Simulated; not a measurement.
# Point defect O vacancy + Sc on the Zr site + Sc on the Zr site in monoclinic ZrO2

All values below come from PBE, PAW (plane waves to 420 eV). The supercell holds 96 host sites (2×2×2 repeats of the unit cell), with a 2×2×2 shifted k-point sampling for the final energies. Sites at the start: the O(1,3-fold) site; Zr 2.06 Å away; Zr 2.08 Å away. Finite-size correction: monopole term and site-potential alignment. Dielectric constants: PBE linear response of the host. A cell of this size leaves errors of a few tenths of an eV.  Spin–orbit coupling is left out. Each state is the lowest found from its start.

```
charge         moment (μB)  point group  largest move off a lattice site (Å)  image correction with alignment (eV)
------  ------------------  -----------  -----------------------------------  ------------------------------------
+1*                    1.0           C1                                 0.34                                     –
0       not spin-polarised           C1                                 0.34                                  0.00
−1                     1.0           C1                                 0.15                                  0.31
```

* At this level the carrier isn't localised at the defect: at charge +1 holes occupy the valence band. Such a state is shallow or no state of the defect, and this cell gives it no level.

Point groups are those of the whole cell at tolerances of 0.03 and 0.1 Å ("near" where only the looser one holds); none is given for unsettled states.

Transition levels above the valence-band maximum: ε(0/−1) = 3.34 eV. On the lower envelope of the bound states, inside the gap: (0/−1) at 3.34 eV.

Flagged in the runs: a host whose relaxation on this sampling wasn't shown to rest, a strain field that reaches the edge of the cell.

All states together cost roughly 4 core-hours.
